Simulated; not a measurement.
# What tensor shear ε_xy = +1.71 % does to Si

The reference is Si in the diamond structure (space group Fd-3m, No. 227; a = 5.434 Å). Axes: x, y, z lie along the cube axes.

Perturbation: tensor shear ε_xy = +1.71 % (engineering shear γ = 0.0342); the atoms relax in the strained cell.

Calculations: DFT with PBEsol, PAW potentials and a 420 eV plane-wave cutoff, no spin-orbit coupling. Γ-centred 11×11×11 mesh, Fermi–Dirac width 0.05 eV.

| quantity | base | changed | shift |
|---|---|---|---|
| volume per atom | 20.05 Å³ | 20.05 Å³ | -0.006 Å³ |
| space group | Fd-3m (No. 227) | Imma (No. 74) | – |
| shortest interatomic distance | 2.353 Å | 2.341 Å | -0.012 Å |
| energy relative to the base (free energy F) | 0 meV/atom | +5.4 meV/atom | +5.4 meV/atom |
| pressure (mean of the normal stresses, compression positive) | -0.01 GPa | 0.01 GPa | +0.02 GPa |
| band gap | 0.47 eV | 0.18 eV | -0.29 eV |
| gap character | – | indirect, Γ → X | – |
| smallest direct gap | 2.52 eV | 2.16 eV | -0.355 eV |
| valence-band top at Γ (three highest levels, from the VBM) | 0.00, 0.00, 0.00 eV | 0.00, -0.18, -0.32 eV | – |
| largest internal atomic displacement | – | 0.013 Å | – |
| stress (xx, yy, zz, yz, xz, xy; compression positive) | – | (0.04, 0.04, -0.05, 0.00, 0.00, -2.50) GPa | – |

Final structure:

```xyz
2
Lattice="0.0465 2.7169 2.7169 2.7169 0.0465 2.7169 2.7633 2.7633 0.0000" Properties=species:S:1:pos:R:3 pbc="T T T"
Si     0.0000     0.0000     0.0127
Si     1.3817     1.3817     1.3458
```

No phonon test of stability was made. The zero or small gap of Si under tensor shear ε_xy = +1.71 % can change with the level of theory. k-point labels follow each cell's own Brillouin zone.
